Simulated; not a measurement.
## ZnCu2SnSe4, element substitutions

Start from ZnCu₂SnSe₄ (space group I-4, No. 82; a = 5.7636 Å, c = 11.5260 Å).

Each row replaces one element on all its sites; cell and atoms are relaxed.

Level of theory: Kohn–Sham DFT with the PBE functional, run with PAW and 420 eV plane waves, no spin-orbit coupling.

| case | lattice parameter a | c/a ratio |
|---|---|---|
| base | 5.764 Å | 2.000 |
| Sn → Be | 5.493 Å | 1.984 |
| Sn → Pt | 5.603 Å | 2.014 |
| Se → Br | 6.821 Å | 1.612 |

No phonon test of stability was made. As relaxed here, BeZnCu2Se4, ZnCu2PtSe4 and ZnCu2SnBr4 are hypothetical phases, not in the database extracts checked. No Hubbard U is applied. The final runs are not spin-polarised. ZnCu2SnBr4 changed shape or symmetry markedly on relaxing and may have left the parent's structure type. ZnCu2PtSe4 has a high density of states at the Fermi level and may be magnetic at this level.
